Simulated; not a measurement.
## A computed series for CsPbBr3: response to strain

Base system: CsPbBr3 in the cubic perovskite structure (space group Pm-3m, No. 221).

```
CsPbBr3
1.0
    6.00278     0.00000     0.00000
    0.00000     6.00278     0.00000
    0.00000     0.00000     6.00278
Cs Pb Br
1 1 3
Direct
  0.00000   0.00000   0.00000
  0.50000   0.50000   0.50000
  0.00000   0.50000   0.50000
  0.50000   0.50000   0.00000
  0.50000   0.00000   0.50000
```

Cartesian axes are those of the cell as printed.

Strains are applied to the cell and any free atomic positions relax.

Calculations: DFT with PBE, PAW potentials and a 420 eV plane-wave cutoff, without spin-orbit coupling.

Notes on the quantities. energy relative to the base: free energy F.

```tsv
variant	energy relative to the base	band gap	volume per atom	pressure
base	0 meV/atom	1.78 eV	43.26 Å³	0.00 GPa
isotropic strain −4.86 %	(withheld)	(withheld)	37.25 Å³	(withheld)
uniaxial strain ε_xx = +4.18 %	+8.5 meV/atom	1.75 eV	45.07 Å³	-0.63 GPa
tensor shear ε_yz = +0.86 %	+0.2 meV/atom	1.76 eV	43.26 Å³	0.00 GPa
```

### Question
Some entries are withheld; estimate them.

### Answer

- isotropic strain −4.86 %, energy relative to the base: +64 meV/atom
- isotropic strain −4.86 %, band gap: 1.14 eV
- isotropic strain −4.86 %, pressure: 3.94 GPa

With Pb present, leaving out spin-orbit coupling can change the band edges. No phonon test of stability was made. Many cubic perovskites are stable only at high temperature; tilts and polar distortions were not tested. This is not the structure that CsPbBr3 has at room temperature and ambient pressure.
